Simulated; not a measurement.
Start of a relaxation of In(As,Sb) alloy cell In8As5Sb3 (zinc blende start), prepared with a machine-learned potential:

```
CELL_PARAMETERS angstrom
      0.00000     6.35276     6.35276
      6.35328     0.00000     6.35276
      6.35328     6.35276     0.00000
ATOMIC_POSITIONS crystal
  In 0.99400 0.99207 0.01993
  In 0.01599 0.98545 0.48545
  In 0.01993 0.49400 0.99400
  In 0.99400 0.51993 0.49207
  In 0.48545 0.01311 0.01599
  In 0.51311 0.98545 0.48545
  In 0.49207 0.49400 0.99400
  In 0.48545 0.51599 0.51311
  As 0.12206 0.12794 0.12206
  Sb 0.12206 0.12794 0.62794
  As 0.12500 0.62500 0.12500
  As 0.12206 0.62206 0.62794
  As 0.62794 0.12794 0.12206
  Sb 0.62500 0.12500 0.62500
  Sb 0.62794 0.62206 0.12206
  As 0.62794 0.62206 0.62794
```

The numbers are results of PBE (plane waves to 420 eV, PAW), not measurements. Spin–orbit coupling is left out. Its k-point mesh 4×4×4, Fermi–Dirac width 0.01 eV.

Held fixed: nothing of the cell; free forces relaxed under 0.03 eV/Å.

**Question.** What does it relax into, and how much energy is released?

**Answer.** The energy falls by 0.184 eV, and the end has space group I-4m2, which the start had and the run cannot lower.

```
CELL_PARAMETERS angstrom
      0.00000     6.35683     6.35683
      6.36427     0.00000     6.35683
      6.36427     6.35683     0.00000
ATOMIC_POSITIONS crystal
  In 0.99690 0.99511 0.01109
  In 0.00923 0.99086 0.49086
  In 0.01109 0.49690 0.99690
  In 0.99690 0.51109 0.49511
  In 0.49086 0.00905 0.00923
  In 0.50905 0.99086 0.49086
  In 0.49511 0.49690 0.99690
  In 0.49086 0.50923 0.50905
  As 0.12429 0.12571 0.12429
  Sb 0.12549 0.12451 0.62451
  As 0.12500 0.62500 0.12500
  As 0.12429 0.62429 0.62571
  As 0.62571 0.12571 0.12429
  Sb 0.62500 0.12500 0.62500
  Sb 0.62451 0.62549 0.12549
  As 0.62571 0.62429 0.62571
```
